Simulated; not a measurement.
A structure of hcp Zr (1 0 0) on wurtzite AlN (1 0 0) (film strained to the substrate, started from cuts of the bulks and a machine-learned relaxation; slabs Al10N10 and Zr8, which can lie off the formulas) off equilibrium:

```yaml
crystal:
  lattice:
    - [5.01816, 0.00000, 0.00000]
    - [0.00000, 3.13025, 0.02527]
    - [0.00000, -0.27271, 25.76167]
  atoms:
    - { symbol: Al, position: [0.37838, 0.26187, 0.02008] }
    - { symbol: Al, position: [0.88363, 0.28661, 0.09508] }
    - { symbol: N, position: [0.76397, 0.30046, 0.02690] }
    - { symbol: N, position: [0.26201, 0.28109, 0.09553] }
    - { symbol: Al, position: [0.38535, 0.78237, 0.12930] }
    - { symbol: Al, position: [0.88659, 0.79059, 0.20055] }
    - { symbol: N, position: [0.76560, 0.78666, 0.13039] }
    - { symbol: N, position: [0.26578, 0.78977, 0.19951] }
    - { symbol: Al, position: [0.38650, 0.29122, 0.23464] }
    - { symbol: Al, position: [0.88650, 0.29871, 0.30499] }
    - { symbol: N, position: [0.76556, 0.29171, 0.23488] }
    - { symbol: N, position: [0.26556, 0.29822, 0.30475] }
    - { symbol: Al, position: [0.38659, 0.79935, 0.33908] }
    - { symbol: Al, position: [0.88535, 0.80757, 0.41033] }
    - { symbol: N, position: [0.76578, 0.80017, 0.34011] }
    - { symbol: N, position: [0.26560, 0.80328, 0.40924] }
    - { symbol: Al, position: [0.38363, 0.30332, 0.44455] }
    - { symbol: Al, position: [0.87838, 0.32806, 0.51955] }
    - { symbol: N, position: [0.76201, 0.30885, 0.44410] }
    - { symbol: N, position: [0.26397, 0.28948, 0.51273] }
    - { symbol: Zr, position: [0.86621, 0.04607, 0.63100] }
    - { symbol: Zr, position: [0.37032, 0.77721, 0.56659] }
    - { symbol: Zr, position: [0.86698, 0.61560, 0.74366] }
    - { symbol: Zr, position: [0.36646, 0.38628, 0.68137] }
    - { symbol: Zr, position: [0.86646, 0.20366, 0.85826] }
    - { symbol: Zr, position: [0.36698, 0.97434, 0.79597] }
    - { symbol: Zr, position: [0.87032, 0.81273, 0.97304] }
    - { symbol: Zr, position: [0.36621, 0.54387, 0.90863] }
```

All values below come from PBE (plane waves to 420 eV, PAW). No spin–orbit coupling; the runs are not spin-polarised. Its k-point mesh 6×10×1, Fermi–Dirac width 0.05 eV.

### Question
What forces act on the atoms (eV/Å, in the order given), and what is the pressure?

### Answer
```json
[
 {"atom": "Al1", "Fx": "0.045", "Fy": "0.199", "Fz": "0.639"},
 {"atom": "Al2", "Fx": "0.019", "Fy": "-0.018", "Fz": "0.526"},
 {"atom": "N3", "Fx": "-0.031", "Fy": "-0.038", "Fz": "-1.109"},
 {"atom": "N4", "Fx": "0.311", "Fy": "-0.066", "Fz": "-1.193"},
 {"atom": "Al5", "Fx": "0.085", "Fy": "0.036", "Fz": "0.106"},
 {"atom": "Al6", "Fx": "-0.124", "Fy": "0.013", "Fz": "-0.285"},
 {"atom": "N7", "Fx": "-0.024", "Fy": "0.026", "Fz": "-0.067"},
 {"atom": "N8", "Fx": "0.119", "Fy": "-0.001", "Fz": "0.123"},
 {"atom": "Al9", "Fx": "-0.154", "Fy": "0.003", "Fz": "-0.072"},
 {"atom": "Al10", "Fx": "-0.154", "Fy": "-0.003", "Fz": "0.072"},
 {"atom": "N11", "Fx": "0.125", "Fy": "0.001", "Fz": "0.169"},
 {"atom": "N12", "Fx": "0.125", "Fy": "-0.001", "Fz": "-0.169"},
 {"atom": "Al13", "Fx": "-0.124", "Fy": "-0.013", "Fz": "0.285"},
 {"atom": "Al14", "Fx": "0.085", "Fy": "-0.036", "Fz": "-0.106"},
 {"atom": "N15", "Fx": "0.119", "Fy": "0.001", "Fz": "-0.123"},
 {"atom": "N16", "Fx": "-0.024", "Fy": "-0.026", "Fz": "0.067"},
 {"atom": "Al17", "Fx": "0.019", "Fy": "0.018", "Fz": "-0.526"},
 {"atom": "Al18", "Fx": "0.045", "Fy": "-0.199", "Fz": "-0.639"},
 {"atom": "N19", "Fx": "0.311", "Fy": "0.066", "Fz": "1.193"},
 {"atom": "N20", "Fx": "-0.031", "Fy": "0.038", "Fz": "1.109"},
 {"atom": "Zr21", "Fx": "-0.145", "Fy": "-0.469", "Fz": "0.385"},
 {"atom": "Zr22", "Fx": "-0.253", "Fy": "0.292", "Fz": "-1.164"},
 {"atom": "Zr23", "Fx": "0.014", "Fy": "-0.095", "Fz": "0.114"},
 {"atom": "Zr24", "Fx": "0.012", "Fy": "0.188", "Fz": "-0.261"},
 {"atom": "Zr25", "Fx": "0.012", "Fy": "-0.188", "Fz": "0.261"},
 {"atom": "Zr26", "Fx": "0.014", "Fy": "0.095", "Fz": "-0.114"},
 {"atom": "Zr27", "Fx": "-0.253", "Fy": "-0.292", "Fz": "1.164"},
 {"atom": "Zr28", "Fx": "-0.145", "Fy": "0.469", "Fz": "-0.385"}
]
```

Pressure: -0.22 GPa.
